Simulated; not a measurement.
zinc blende CdS, (001) cell, strained to HgSe (CdS held in this type, which need not be the stable form; held in plane at the lattice of HgSe): strain +5.68 and +5.68 % in plane, -8.52 % along the normal after relaxing.

```xyz
4
Lattice="4.4279 0.0000 0.0000 0.0000 4.4279 0.0000 0.0000 0.0000 5.4210" Properties=species:S:1:pos:R:3 pbc="T T T"
Cd     0.0000     0.0000     0.0000
S      2.2139     0.0000     1.3553
Cd     2.2139     2.2139     2.7105
S      0.0000     2.2139     4.0658
```

Levels used, each named beside its values: PBE (plane waves to 420 eV, PAW); r2SCAN (plane waves to 500 eV, PAW); PBE with spin-orbit coupling (plane waves to 420 eV, PAW); HSE06 (plane waves to 420 eV, PAW). Geometries and values that name no level are of the first. Values not marked SOC have no spin–orbit coupling; PBE gaps are too small against experiment. Its k-point mesh 7×7×6, Fermi–Dirac width 0.01 eV. HSE06 ran on meshes of its own (5×5×4); its edges and gaps are taken over the mesh and over extra points off it, mostly where PBE has its edges.

All levels ran on one geometry.

```tsv
level	mesh	gap (eV)	valence edge over the mean potential (eV)	conduction edge (eV)
PBE	7×7×6	0.75	0.92	1.67
r2SCAN	7×7×6	1.20	0.65	1.85
HSE06	5×5×4	[?]	[?]	[?]
PBE+SOC	7×7×6	0.75	0.92	1.67
```

Question: Fill in the missing entries.

Answer: 
- HSE06, gap (eV): 1.74
- HSE06, valence edge over the mean potential (eV): 0.28
- HSE06, conduction edge (eV): 2.02
